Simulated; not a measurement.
A structure of Be 7H (hcchhch) (a stacking that need not occur in nature) off equilibrium:

```yaml
crystal:
  lattice:
    - [2.23373, 0.00000, 0.00000]
    - [-1.11686, 1.93446, 0.00000]
    - [0.00000, 0.00000, 12.76681]
  atoms:
    - { symbol: Be, position: [0.00000, 0.00000, 0.00000] }
    - { symbol: Be, position: [0.66667, 0.33333, 0.14286] }
    - { symbol: Be, position: [0.33333, 0.66667, 0.28571] }
    - { symbol: Be, position: [0.00000, 0.00000, 0.42857] }
    - { symbol: Be, position: [0.33333, 0.66667, 0.57143] }
    - { symbol: Be, position: [0.00000, 0.00000, 0.71429] }
    - { symbol: Be, position: [0.66667, 0.33333, 0.85714] }
```

Level of theory: PBE (plane waves to 420 eV, PAW). Scalar-relativistic, without spin–orbit coupling. Its k-point mesh 27×27×7, Fermi–Dirac width 0.1 eV.

Q: What forces act on the atoms (eV/Å, in the order given), and what is the pressure?

A: 
```
atom     Fx     Fy      Fz
----  -----  -----  ------
Be1   0.000  0.000  -0.126
Be2   0.000  0.000  -0.116
Be3   0.000  0.000   0.116
Be4   0.000  0.000   0.126
Be5   0.000  0.000  -0.122
Be6   0.000  0.000   0.000
Be7   0.000  0.000   0.122
```

Pressure: 0.07 GPa.
